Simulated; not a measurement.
A calculation on HgTe (P3₂21, No. 154, 6 atoms in the cell; start mp-1071269; a measured phase of this formula has another space group) returned lattice constant a 4.514 Å, lattice parameter c 10.152 Å, equilibrium volume per atom 29.85 Å³/atom.

Which level of theory produced these numbers?
A. PBE-D3(BJ)
B. PBEsol
C. LDA
D. PBE

B, PBEsol

The others give: LDA 4.438 Å, 10.056 Å, 28.59 Å³/atom; PBE-D3(BJ) 4.521 Å, 10.254 Å, 30.26 Å³/atom; PBE 4.736 Å, 10.403 Å, 33.67 Å³/atom.

Unless a cell is named, each level is at its own relaxed cell (LDA 28.59, PBE 33.67, PBE-D3(BJ) 30.26, PBEsol 29.85 Å³/atom).

Caveats: the relaxation could not lower the start's symmetry, so the cell can be a saddle point above a distorted one (LDA, PBE-D3(BJ), PBE, PBEsol). The program's density-functional and Hartree–Fock values are scalar-relativistic unless marked +SOC, with PAW data made under PBE.

A start named mp-… is a Materials Project structure, which need not be a measured phase.
